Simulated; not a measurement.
The reference is SiC in the zinc blende structure (space group F-43m, No. 216; a = 4.3798 Å). Axes: x, y, z lie along the cube axes.

All numbers come from PBE, PAW, 420 eV (no spin-orbit coupling).

For the base:

The shortest interatomic distance comes out as 1.896 Å and the band gap is 1.37 eV.

The change: compressive biaxial strain of 2.00 % in the plane normal to [001], as in epitaxy on a mismatched substrate; the out-of-plane cell vector and the atoms relax.

Q: Predict the new shortest interatomic distance, band gap and out-of-plane strain.

A: The shortest interatomic distance drops by 0.0168 Å, from 1.896 Å to 1.880 Å; the band gap falls by 0.20 eV, from 1.37 eV to 1.17 eV; the out-of-plane strain amounts to +1.30 %.

Whether these cells are dynamically stable was not tested.
